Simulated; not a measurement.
**Worked energetics: Si(111):Br**

Si(111):Br, 3 bilayers, surface cell 11.5 x 6.6 Å, 1x2x1 k points. Method: PBE-D3(BJ) (plane waves to 420 eV, PAW). The slab states were run without spin polarisation. No spin-orbit coupling. Energies are electronic; tops by NEB or saddle search, between relaxed ends that need not be the lowest states, on an unconverged cell and mesh. A partial Hessian shows a single imaginary mode at the top, within the atoms moved.

The reaction: BCl3 swaps its Cl for the surface Br.

The adsorption energy of BCl3 at the start, against the free BCl3 and the surface before it arrives, is -0.31 eV.

Total energies of the cell in eV (only differences have meaning):

```csv
state,energy (eV)
start,-43095.838
top of the barrier,-43093.496
end,-43095.765
```

**Question.** Work out the barrier, the reaction energy, the back barrier, whether reaction or desorption wins, the rate at 473 K and the temperature at which it reaches one per second, for an assumed prefactor of 1e13 per second.

**Answer.** Barrier = -43093.496 - (-43095.838) = 2.34 eV. Reaction energy = -43095.765 - (-43095.838) = +0.07 eV. Back barrier = -43093.496 - (-43095.765) = 2.27 eV.
Against the free BCl3 and the slab the top lies at adsorption energy + barrier = -0.31 + 2.34 = +2.03 eV, above the separated reactants, so on energy alone an adsorbed molecule leaves more readily than it reacts.
With equal prefactors, reaction over desorption at 473 K = exp((0.31 - 2.34) / 0.0408) = about 10^-21.6; desorption usually has the larger prefactor, which lowers this ratio.
With an assumed prefactor of 1e13 per second, the rate at 473 K (kT = 0.0408 eV) is 1e13 x exp(-2.34 / 0.0408) = about 10^-11.9 per second, and it reaches one per second at T = 2.34 / (8.617e-5 x ln 1e13) = about 910 K. This rate is for a molecule that stays adsorbed; most leave first.
